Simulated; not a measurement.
TiC: element substitutions

Base system: TiC in the rock salt structure (space group Fm-3m, No. 225; a = 4.333 Å).

Each row replaces one element on all its sites; cell and atoms are relaxed.

Method: Kohn–Sham DFT with the PBE functional, run with PAW and 420 eV plane waves, no spin-orbit coupling, earlier PAW set.

Candidates:
(a) Ti → Be
(b) C → B
(c) Ti → Ca

Before the change:

```
Property                        Result
-----------------------------  -------
Shortest interatomic distance  2.166 Å
```

**Question.** Order them by shortest interatomic distance, highest first.

**Answer.** (c) Ti → Ca (2.614 Å), (b) C → B (2.265 Å), (a) Ti → Be (1.933 Å)

Whether these cells are dynamically stable was not tested. As relaxed here, BeC, TiB and CaC are hypothetical phases, not in the database extracts checked. All final runs are without spin polarisation. An odd electron count without spin: TiB.
